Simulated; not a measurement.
Results of PBE-D3(BJ) (PAW) for CsCl-type ZrRu.

Numerical settings: plane-wave cutoff 520 eV, no spin polarisation, scalar-relativistic PAW data made under PBE.

Computed at the level's own relaxed cell.

Question: Estimate the equilibrium lattice constant a that the calculation returns.

Answer: 
- equilibrium lattice constant a = 3.236 Å

The result took very roughly 30 core-seconds.
